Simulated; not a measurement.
```yaml
crystal:
  lattice:
    - [3.84664, 0.00000, 0.00000]
    - [-1.92332, 3.33129, 0.00000]
    - [0.00000, 0.00000, 31.48793]
  atoms:
    - { symbol: Zn, position: [0.00000, 0.00000, 0.00015] }
    - { symbol: S, position: [0.00000, 0.00000, 0.07512] }
    - { symbol: Zn, position: [0.66667, 0.33333, 0.10012] }
    - { symbol: S, position: [0.66667, 0.33333, 0.17497] }
    - { symbol: Zn, position: [0.33333, 0.66667, 0.19994] }
    - { symbol: S, position: [0.33333, 0.66667, 0.27480] }
    - { symbol: Zn, position: [0.00000, 0.00000, 0.29993] }
    - { symbol: S, position: [0.00000, 0.00000, 0.37491] }
    - { symbol: Zn, position: [0.33333, 0.66667, 0.40005] }
    - { symbol: S, position: [0.33333, 0.66667, 0.47501] }
    - { symbol: Zn, position: [0.00000, 0.00000, 0.50015] }
    - { symbol: S, position: [0.00000, 0.00000, 0.57512] }
    - { symbol: Zn, position: [0.33333, 0.66667, 0.60012] }
    - { symbol: S, position: [0.33333, 0.66667, 0.67497] }
    - { symbol: Zn, position: [0.66667, 0.33333, 0.69994] }
    - { symbol: S, position: [0.66667, 0.33333, 0.77480] }
    - { symbol: Zn, position: [0.00000, 0.00000, 0.79993] }
    - { symbol: S, position: [0.00000, 0.00000, 0.87491] }
    - { symbol: Zn, position: [0.66667, 0.33333, 0.90005] }
    - { symbol: S, position: [0.66667, 0.33333, 0.97501] }
```

Level of theory: PBE (plane waves to 420 eV, PAW). Scalar-relativistic, without spin–orbit coupling; PBE gaps are too small against experiment. Its k-point mesh 9×9×2, Fermi–Dirac width 0.01 eV.

Which polytype is this, and how does it compare with the cubic form?

ZnS 10H (hcchhhcchh), stacking ACBABABCAC, hexagonality 60 %, space group P6_3mc (a stacking that need not occur in nature); +1.7 meV/atom against 3C, layer spacing over a = 0.8186 (ideal 0.8165).
